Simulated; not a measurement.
Step 3 of a relaxation of a melt-quenched model of amorphous In$_{24}$Al$_{6}$Zn$_{9}$O$_{54}$. It is a model cell: composition and starting density were chosen by hand, and all elements were melted together.

```yaml
crystal:
  lattice:
    - [10.46704, -0.00290, 0.05440]
    - [-0.00290, 10.66871, 0.00296]
    - [0.05440, 0.00296, 10.47933]
  atoms:
    - { symbol: In, position: [0.63109, 0.69611, 0.58304] }
    - { symbol: In, position: [0.72763, 0.74353, 0.93908] }
    - { symbol: In, position: [0.64482, 0.46101, 0.01281] }
    - { symbol: In, position: [0.10836, 0.69712, 0.88304] }
    - { symbol: In, position: [0.06003, 0.02667, 0.44967] }
    - { symbol: In, position: [0.70296, 0.68162, 0.24103] }
    - { symbol: In, position: [0.21063, 0.36500, 0.82045] }
    - { symbol: In, position: [0.59256, 0.40156, 0.30028] }
    - { symbol: In, position: [0.73666, 0.92677, 0.41479] }
    - { symbol: In, position: [0.96313, 0.71554, 0.46202] }
    - { symbol: In, position: [0.25107, 0.00925, 0.88852] }
    - { symbol: In, position: [0.96407, 0.90046, 0.11974] }
    - { symbol: In, position: [0.49717, 0.11024, 0.39535] }
    - { symbol: In, position: [0.25637, 0.83592, 0.58845] }
    - { symbol: In, position: [0.73554, 0.16417, 0.60906] }
    - { symbol: In, position: [0.59359, 0.97941, 0.10687] }
    - { symbol: In, position: [0.52149, 0.37941, 0.62230] }
    - { symbol: In, position: [0.41117, 0.65742, 0.31932] }
    - { symbol: In, position: [0.78582, 0.20122, 0.00034] }
    - { symbol: In, position: [0.27234, 0.55546, 0.57786] }
    - { symbol: In, position: [0.89327, 0.88089, 0.74158] }
    - { symbol: In, position: [0.87424, 0.49652, 0.74850] }
    - { symbol: In, position: [0.08058, 0.23127, 0.06959] }
    - { symbol: In, position: [0.38079, 0.21630, 0.10818] }
    - { symbol: Al, position: [0.15846, 0.67871, 0.21824] }
    - { symbol: Al, position: [0.03966, 0.43291, 0.28859] }
    - { symbol: Al, position: [0.28321, 0.12178, 0.61909] }
    - { symbol: Al, position: [0.98473, 0.17887, 0.73482] }
    - { symbol: Al, position: [0.79191, 0.44581, 0.48686] }
    - { symbol: Al, position: [0.43420, 0.62150, 0.81045] }
    - { symbol: Zn, position: [0.26525, 0.96123, 0.25111] }
    - { symbol: Zn, position: [0.82504, 0.20237, 0.29350] }
    - { symbol: Zn, position: [0.52454, 0.92892, 0.73625] }
    - { symbol: Zn, position: [0.30175, 0.33721, 0.41897] }
    - { symbol: Zn, position: [0.49052, 0.20322, 0.86303] }
    - { symbol: Zn, position: [0.94047, 0.50865, 0.01386] }
    - { symbol: Zn, position: [0.03326, 0.34731, 0.52374] }
    - { symbol: Zn, position: [0.34702, 0.49314, 0.06971] }
    - { symbol: Zn, position: [0.41547, 0.77130, 0.03321] }
    - { symbol: O, position: [0.80506, 0.91701, 0.00666] }
    - { symbol: O, position: [0.47446, 0.36378, 0.99380] }
    - { symbol: O, position: [0.23985, 0.34456, 0.02453] }
    - { symbol: O, position: [0.78601, 0.60139, 0.07467] }
    - { symbol: O, position: [0.07731, 0.90494, 0.87151] }
    - { symbol: O, position: [0.04284, 0.86356, 0.57235] }
    - { symbol: O, position: [0.11218, 0.13149, 0.62625] }
    - { symbol: O, position: [0.86843, 0.08986, 0.45003] }
    - { symbol: O, position: [0.60048, 0.13231, 0.98942] }
    - { symbol: O, position: [0.57148, 0.76758, 0.40046] }
    - { symbol: O, position: [0.25222, 0.70244, 0.44301] }
    - { symbol: O, position: [0.67774, 0.31195, 0.47749] }
    - { symbol: O, position: [0.42625, 0.04003, 0.21463] }
    - { symbol: O, position: [0.06233, 0.50011, 0.85658] }
    - { symbol: O, position: [0.89876, 0.69201, 0.82454] }
    - { symbol: O, position: [0.06512, 0.72220, 0.08089] }
    - { symbol: O, position: [0.19320, 0.37788, 0.60256] }
    - { symbol: O, position: [0.58602, 0.60732, 0.88556] }
    - { symbol: O, position: [0.26302, 0.53968, 0.22282] }
    - { symbol: O, position: [0.43183, 0.93031, 0.92772] }
    - { symbol: O, position: [0.92912, 0.53396, 0.55480] }
    - { symbol: O, position: [0.90416, 0.36570, 0.37735] }
    - { symbol: O, position: [0.40085, 0.22144, 0.53987] }
    - { symbol: O, position: [0.61800, 0.25785, 0.74229] }
    - { symbol: O, position: [0.53269, 0.55315, 0.18733] }
    - { symbol: O, position: [0.67190, 0.06098, 0.28299] }
    - { symbol: O, position: [0.43036, 0.48562, 0.46442] }
    - { symbol: O, position: [0.81196, 0.38847, 0.91585] }
    - { symbol: O, position: [0.19440, 0.68625, 0.70435] }
    - { symbol: O, position: [0.14184, 0.31602, 0.34268] }
    - { symbol: O, position: [0.80216, 0.79762, 0.55774] }
    - { symbol: O, position: [0.31759, 0.18986, 0.79492] }
    - { symbol: O, position: [0.99550, 0.39539, 0.13539] }
    - { symbol: O, position: [0.30429, 0.78278, 0.19784] }
    - { symbol: O, position: [0.08537, 0.91613, 0.27964] }
    - { symbol: O, position: [0.21869, 0.08422, 0.07568] }
    - { symbol: O, position: [0.05797, 0.22941, 0.87158] }
    - { symbol: O, position: [0.04215, 0.60258, 0.31786] }
    - { symbol: O, position: [0.90005, 0.30156, 0.65511] }
    - { symbol: O, position: [0.45157, 0.72452, 0.67462] }
    - { symbol: O, position: [0.85380, 0.07408, 0.76013] }
    - { symbol: O, position: [0.38375, 0.47589, 0.74137] }
    - { symbol: O, position: [0.32664, 0.64255, 0.94227] }
    - { symbol: O, position: [0.68182, 0.84481, 0.77088] }
    - { symbol: O, position: [0.71225, 0.31238, 0.16240] }
    - { symbol: O, position: [0.58700, 0.79012, 0.10481] }
    - { symbol: O, position: [0.69151, 0.50997, 0.63697] }
    - { symbol: O, position: [0.33612, 0.97821, 0.69106] }
    - { symbol: O, position: [0.92004, 0.12316, 0.13067] }
    - { symbol: O, position: [0.60076, 0.02011, 0.55594] }
    - { symbol: O, position: [0.44033, 0.27823, 0.29004] }
    - { symbol: O, position: [0.26439, 0.02046, 0.45560] }
    - { symbol: O, position: [0.71118, 0.54481, 0.38102] }
    - { symbol: O, position: [0.84876, 0.80976, 0.29307] }
```

Level of theory: PBE, scalar-relativistic without spin-orbit coupling (plane waves to 420 eV, PAW). Sampling: the zone centre alone; Fermi-Dirac width 0.02 eV; no spin polarisation.

Question: Give the forces on the atoms.

Answer: 
```
atom     Fx     Fy     Fz
----  -----  -----  -----
In1    0.09  -0.20   0.45
In2   -0.53   0.33  -0.04
In3    0.06   0.10   0.07
In4    0.24   0.41   0.00
In5   -0.36   0.03   0.07
In6   -0.18   0.20  -0.05
In7    0.19  -0.09  -0.12
In8    0.20  -0.29   0.32
In9   -0.23   0.17   0.27
In10  -0.23  -0.39  -0.19
In11  -0.28  -0.25  -0.02
In12  -0.33   0.06   0.19
In13  -0.15  -0.33  -0.11
In14  -0.34   0.08  -0.14
In15   0.30  -0.11   0.49
In16   0.34   0.26  -0.02
In17   0.47   0.00  -0.13
In18   0.25  -0.03   0.26
In19  -0.08   0.22  -0.10
In20  -0.34   0.03   0.51
In21  -0.05  -0.16  -0.09
In22   0.20  -0.06   0.11
In23   0.04  -0.11   0.45
In24   0.23  -0.04   0.23
Al25   1.05   0.06  -0.58
Al26  -0.53   0.60  -0.06
Al27   0.70   0.52  -0.06
Al28   0.21  -0.30  -0.14
Al29   0.27   0.21   0.19
Al30   0.38  -0.13   0.15
Zn31  -0.15  -0.31  -0.40
Zn32  -0.11   0.26  -0.22
Zn33  -0.46  -0.28   0.38
Zn34   0.41  -0.07  -0.45
Zn35   0.22   0.48  -0.47
Zn36  -0.11   0.13   0.11
Zn37  -0.12  -0.15  -0.23
Zn38   0.07   0.06  -0.36
Zn39  -0.40   0.61   0.36
O40   -0.03   0.02   0.30
O41    0.17  -0.37  -0.02
O42    0.00  -0.17   0.00
O43    0.20  -0.08  -0.28
O44    0.19  -0.20   0.04
O45    0.19   0.17  -0.15
O46   -0.74   0.08   0.14
O47    0.14  -0.16   0.09
O48    0.17  -0.06  -0.04
O49   -0.07  -0.04  -0.37
O50    0.10   0.02   0.01
O51   -0.63  -0.17  -0.18
O52    0.20   0.11   0.14
O53   -0.38   0.18   0.20
O54   -0.07   0.07  -0.15
O55    0.03  -0.22   0.10
O56   -0.16   0.26   0.53
O57   -0.21  -0.12  -0.16
O58   -0.63   0.65   0.29
O59    0.09  -0.18   0.14
O60    0.30   0.35   0.11
O61   -0.10  -0.19   0.21
O62   -0.18  -0.14   0.24
O63   -0.25  -0.13   0.01
O64    0.02   0.08  -0.20
O65   -0.13   0.05  -0.05
O66    0.13  -0.01  -0.17
O67   -0.21  -0.19  -0.09
O68    0.05   0.08  -0.04
O69    0.44  -0.56   0.44
O70    0.14   0.02  -0.18
O71   -0.08  -0.18  -0.27
O72    0.21  -0.06   0.03
O73   -0.21   0.03  -0.14
O74   -0.06   0.25  -0.03
O75    0.03   0.17   0.14
O76   -0.20  -0.27  -0.15
O77   -0.32  -0.34   0.07
O78   -0.03   0.03  -0.11
O79    0.15   0.05  -0.05
O80    0.37   0.27  -0.47
O81   -0.02  -0.06   0.19
O82   -0.36  -0.15  -0.16
O83   -0.08   0.03  -0.26
O84    0.06   0.15   0.13
O85    0.21  -0.40   0.06
O86    0.02   0.07  -0.26
O87    0.47  -0.29   0.30
O88   -0.08   0.07  -0.04
O89    0.08  -0.01  -0.47
O90   -0.32   0.02  -0.06
O91    0.31  -0.04   0.12
O92    0.06   0.11  -0.02
O93    0.08  -0.10  -0.10
```
(forces in eV/Å)
